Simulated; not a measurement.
Consider Ti₃AlN in the anti-perovskite structure (space group Pm-3m, No. 221; a cell from a computed database, its experimental status unchecked).

Ti$_{3}$AlN is modelled in the cubic space group Pm-3m (No. 221), the anti-perovskite structure, Pearson symbol cP5. Conventional cell: a = b = c = 4.0861 Å, α = β = γ = 90.00°. Ti on 3c is coordinated by 2 N at 2.043 Å and 8 Ti at 2.889 Å and 4 Al at 2.889 Å. Al on 1a is surrounded by 12 Ti at 2.889 Å (cuboctahedral). N on 1b has 6 Ti at 2.043 Å (octahedral). (Neighbours: up to the widest gap in distance over summed covalent radii, below 1.35, at either atom.)

The other end (x = 1) is Ti₃InN in the anti-perovskite structure (space group Pm-3m, No. 221; a model cell, its experimental status unchecked): 14.29 Å³/atom, gap zero; this end may not be an ambient phase.

Calculations: PBEsol (PAW, no SOC).

Base values:

| Item | Result |
|---|---|
| Volume per atom | 13.64 Å³ |
| Band gap | zero |

Now apply this change: a fraction x = 0.5 of the Al sites is given to In, ordered in a cell of 10 atoms (starting symmetry P4/mmm) and fully relaxed.

Tabulated Pauling electronegativity and covalent radius: Al 1.61, 1.21 Å; In 1.78, 1.42 Å.

Starting cell:

```
Ti6AlInN2
1.0
   -4.11814     0.00000     0.00000
    0.00000    -4.11814    -4.11814
    0.00000    -4.11814     4.11814
Ti In Al N
6 1 1 2
Direct
  0.50000   0.75000   0.25000
  0.50000   0.25000   0.75000
  0.00000   0.50000   0.00000
  0.00000   0.00000   0.50000
  0.50000   0.75000   0.75000
  0.50000   0.25000   0.25000
  0.00000   0.00000   0.00000
  0.00000   0.50000   0.50000
  0.50000   0.50000   0.00000
  0.50000   0.00000   0.50000
```

Question: How does this affect the volume per atom and band gap?

Answer: The volume per atom rises by 0.33 Å³ (13.64 Å³ → 13.97 Å³); the band gap remains zero.

Each cell is one ordered arrangement of few atoms, which overstates ordering effects compared with a random alloy. No phonon test of stability was made. All final runs are without spin polarisation.
